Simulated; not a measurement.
Surface: C(111) 1x1 surface, 12 top atoms, 3 bilayers, bottom bilayer H-capped and fixed, every top atom capped by H; cell 7.5 x 8.7 Å; H removed to leave two neighbouring bare sites; about 5 Å thick over the host's atoms, 36 atoms held. Calculation: PBE-D3(BJ) (plane waves to 420 eV, PAW). Sampling: 2x1x1 k points. Some slab states were started with spin and the others were run without it. Slab thickness, cell and mesh are as stated and are not converged limits. Energies are static: no zero-point or thermal part. Each state was relaxed from one prepared geometry.

One SiH4 a cell is brought to C(111):H with two neighbouring bare sites. Relaxed result near the molecule:

| atom | x (Å) | y (Å) | z (Å) |
|---|---|---|---|
| C(0) | -0.006 | -0.010 | 6.707 |
| C(1) | 1.258 | 2.175 | 6.776 |
| C(2) | 1.258 | 0.722 | 6.242 |
| C(3) | -0.001 | 2.903 | 6.241 |
| H(14) | -0.026 | -0.033 | 7.812 |
| C(15) | -0.003 | 4.362 | 6.707 |
| C(16) | 1.258 | 6.532 | 6.705 |
| C(17) | 1.258 | 5.083 | 6.217 |
| H(29) | -0.012 | 4.389 | 7.812 |
| H(30) | 1.258 | 6.533 | 7.813 |
| C(31) | 2.521 | -0.010 | 6.707 |
| C(32) | 3.781 | 2.174 | 6.705 |
| C(34) | 2.516 | 2.903 | 6.241 |
| H(45) | 2.541 | -0.032 | 7.812 |
| H(46) | 3.812 | 2.169 | 7.810 |
| C(47) | 2.518 | 4.362 | 6.707 |
| C(48) | 3.774 | 6.531 | 6.706 |
| C(49) | 3.775 | 5.082 | 6.216 |
| H(61) | 3.772 | 6.530 | 7.814 |
| C(63) | -1.265 | 2.174 | 6.705 |
| H(77) | -1.296 | 2.169 | 7.811 |
| C(78) | 5.030 | 4.353 | 6.705 |
| H(92) | 5.030 | 4.350 | 7.812 |
| Si(a0) | 1.258 | 2.175 | 8.738 |
| H(a1) | 2.527 | 4.389 | 7.812 |
| H(a2) | 2.451 | 2.856 | 9.324 |
| H(a3) | 0.072 | 2.867 | 9.325 |
| H(a4) | 1.252 | 0.801 | 9.323 |

**Question.** What is the energy of this dissociated state against the free SiH4 and the slab before, and how much of it is dispersion?

**Answer.** -3.73 eV (negative: bound); the D3 term gives -0.50 eV of it. Bonds to the surface: C(1)-Si(a0) 1.96 Å, C(47)-H(a1) 1.11 Å. One Si-H bond is broken: SiH3 sits on one bare site and H on the other. The energy is that of the split state and says nothing about the barrier to reach it.
